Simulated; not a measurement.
Start from Ga3Co (space group P4_2/mnm, No. 136; a = 6.1684 Å, c = 6.3609 Å; non-magnetic). Axes: x, y, z lie along a, b, c of the conventional cell.

Computed with PBEsol (PAW, no SOC).

Base values:

The pressure comes out as 0.0 GPa.

Now apply this change: the cell is compressed by 4.34 % along z with no lateral relaxation; the atoms relax in the strained cell.

Question: What does the calculation give for the energy relative to the base after the change?

Answer: The energy goes up by 15 meV/atom.

Question: What happens to the pressure?

Answer: The pressure (mean of the normal stresses, compression positive) goes from zero to 5.1 GPa.

Without a gap, meshes like the base's 6×6×6 leave anisotropic stresses uncertain by several tenths of a GPa, and small strain energies with them. Whether these cells are dynamically stable was not tested. Seeded moments were not kept for the base. The final runs are not spin-polarised.
